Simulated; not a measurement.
The starting structures come from a database of crystals and need not be the phases stable at ambient conditions.

**Evanescent states of LiTaS2 (P6_3/mmc, not sure to be the ambient phase, 8 atoms a cell, 15.6 Å³ an atom) along the normal of (001)**

The numbers are results of r2SCAN (plane waves, PAW), not measurements.

No gap correction and no spin-orbit coupling.

Energies count from the valence-band top; κ is the least over a 12×12 mesh across the current.

```tsv
E (eV)	κ (1/Å)	where
0.03	0.067	Γ
0.09	0.116	Γ
0.15	0.150	Γ
0.21	[?]	Γ
0.27	[?]	Γ
0.33	[?]	off Γ
0.39	[?]	off Γ
0.45	[?]	off Γ
0.51	[?]	off Γ
0.57	[?]	off Γ
0.63	[?]	off Γ
0.69	0.132	off Γ
0.75	0.109	off Γ
0.81	0.078	off Γ
```

Question: Complete the blanks.

Answer: 
- 0.21, κ (1/Å): 0.179
- 0.27, κ (1/Å): 0.203
- 0.33, κ (1/Å): 0.212
- 0.39, κ (1/Å): 0.202
- 0.45, κ (1/Å): 0.192
- 0.51, κ (1/Å): 0.180
- 0.57, κ (1/Å): 0.166
- 0.63, κ (1/Å): 0.151
